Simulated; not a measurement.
Take KCl in the rock salt structure (space group Fm-3m, No. 225; a = 6.3812 Å) as the base. Axes: x, y, z lie along the cube axes.

(Cell as relaxed with PBE.)

Levels (PAW): PBE (420 eV, without spin-orbit coupling); PBEsol (420 eV, no spin-orbit coupling).

Each level relaxes its own structure.

| base | PBE | PBEsol |
|---|---|---|
| volume per atom | 32.48 Å³ | 30.43 Å³ |
| lattice parameter a | 6.381 Å | 6.244 Å |
| band gap | 5.05 eV | 5.10 eV |

One thing is altered: biaxial strain +1.26 %, plane normal [110], relaxed out of plane (Cartesian); in-plane vectors clamped, the third vector and the atoms free.

```json
[
 {"quantity": "electron mass", "PBE": "0.46 mₑ (at Γ)", "PBEsol": "[?]"},
 {"quantity": "shortest interatomic distance", "PBE": "3.196 Å", "PBEsol": "[?]"},
 {"quantity": "shift of the gap caused by the change", "PBE": "-0.08 eV", "PBEsol": "[?]"}
]
```

Question: What does PBEsol give?

Answer: 
- electron mass, PBEsol: 0.44 mₑ (at Γ)
- shortest interatomic distance, PBEsol: 3.127 Å
- shift of the gap caused by the change, PBEsol: -0.08 eV

PBE's shortest interatomic distance lies 0.0697 Å above PBEsol's (2.2 %); the two agree on the shift of the gap caused by the change. Neither level is exact; PBEsol is the comparison here, not a measurement.

A biaxial case was relaxed in a doubled cell and then solved in the primitive one. Effective masses come from finite differences of ±0.01 Å⁻¹. Stability against distortions was not tested.
